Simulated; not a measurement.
**Effect of O → C on KNbO3**

Base system: KNbO3 (space group P4mm, No. 99; a = 3.9927 Å, c = 4.2227 Å).

The change: full substitution O → C, then cell and atoms are relaxed.

Level of theory: PBE, PAW, 420 eV (spin-orbit coupling left out). Settings: 11×11×11 k-points, 0.05 eV Fermi–Dirac smearing, for the changed cell.

```tsv
quantity	base	changed	shift
volume per atom	13.46 Å³	15.87 Å³	+2.41 Å³
density	4.44 g/cm³	3.52 g/cm³	-0.92 g/cm³
space group	P4mm (No. 99)	Pm-3m (No. 221)	–
shortest interatomic distance	1.834 Å	2.149 Å	+0.315 Å
band gap (an upper bound: an edge found on the path is not a true extremum; the base alone)	1.60 eV	zero	–
```

Final structure:

```xyz
5
Lattice="4.2976 0.0000 0.0000 0.0000 4.2976 0.0000 0.0000 0.0000 4.2976" Properties=species:S:1:pos:R:3 pbc="T T T"
Nb     0.0000     0.0000     0.0000
K      2.1488     2.1488     2.1488
C      0.0000     0.0000     2.1488
C      0.0000     2.1488     0.0000
C      2.1488     0.0000     0.0000
```

No phonon test of stability was made. As relaxed here, KNbC3 is a hypothetical phase, not in the database extracts checked. All final runs are without spin polarisation. KNbC3 has a high density of states at the Fermi level and may be magnetic at this level. This is not the structure that KNbO3 has at room temperature and ambient pressure.
